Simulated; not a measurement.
wurtzite GaAs, (0001) cell, strained to GaP -2.0% (GaAs held in this type, which need not be the stable form; held in plane at the lattice of GaP strained by -2 %): strain -6.07 and -6.07 % in plane, +2.43 % along the normal after relaxing.

```
CELL_PARAMETERS angstrom
      3.80396     0.00000     0.00000
     -1.90198     3.29433     0.00000
      0.00000     0.00000     6.83650
ATOMIC_POSITIONS crystal
  Ga 0.33333 0.66667 0.00736
  As 0.33333 0.66667 0.36864
  Ga 0.66667 0.33333 0.50736
  As 0.66667 0.33333 0.86864
```

Values marked by level come from PBE (plane waves to 420 eV, PAW); HSE06 (plane waves to 420 eV, PAW); HSE06 with spin-orbit coupling (plane waves to 420 eV, PAW). Geometries and values that name no level are of the first. Values not marked SOC have no spin–orbit coupling; PBE gaps are too small against experiment. Its k-point mesh 6×6×3, Fermi–Dirac width 0.01 eV. HSE06 ran on meshes of its own (6×6×3); its edges and gaps are taken over the mesh and over extra points off it, mostly where PBE has its edges.

All levels ran on one geometry.

```
level       mesh  gap (eV)  valence edge over the mean potential (eV)  conduction edge (eV)
---------  -----  --------  -----------------------------------------  --------------------
HSE06      6×6×3      0.97                                       2.35                  3.31
HSE06+SOC  6×6×3      0.84                                       2.47                  3.31
```
